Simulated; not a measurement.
Base system: AlN in the zinc blende structure (space group F-43m, No. 216).

```yaml
crystal:
  lattice:
    - [0.00000, 2.18477, 2.18477]
    - [2.18477, 0.00000, 2.18477]
    - [2.18477, 2.18477, 0.00000]
  atoms:
    - { symbol: N, position: [0.75000, 0.75000, 0.75000] }
    - { symbol: Al, position: [0.00000, 0.00000, 0.00000] }
```

Cartesian axes are those of the cell as printed.

Level of theory: r2SCAN (PAW, no SOC), earlier PAW set.

Base values:

```
Quantity                          Value
-----------------------------  --------
Band gap                        3.93 eV
Smallest direct gap             4.84 eV
Shortest interatomic distance  189.2 pm
```

Modification: a free-standing slab of 2 layers (4 atoms, 2 a layer) is cut normal to [110], with 15 Å of vacuum and the in-plane cell held at bulk.

Problem. How does this affect the gap character?

Solution. The gap character amounts to indirect, k = (0.182, 3/8, 0) in the run's primitive reciprocal basis → Γ.

Problem. What does the calculation give for the excess energy per area of both faces after the change?

Solution. The excess energy per area of both faces (slab less bulk energy over the cell's area: twice a surface energy) amounts to 4.05 J/m².

Problem. How does this affect the band gap?

Solution. The band gap drops by 0.556 eV, from 3.93 eV to 3.38 eV.

Problem. Estimate the effect on the smallest direct gap.

Solution. The smallest direct gap drops by 1.13 eV (4.84 eV → 3.71 eV).

Problem. How does this affect the shortest interatomic distance?

Solution. The shortest interatomic distance drops by 13.2 pm, from 189.2 pm to 176.0 pm.

Slab and bulk use different k-meshes, which limits the precision of the excess energy. Whether these cells are dynamically stable was not tested. This is not the structure that AlN has at room temperature and ambient pressure. Labels are those of the standard path for the cell's own space group.
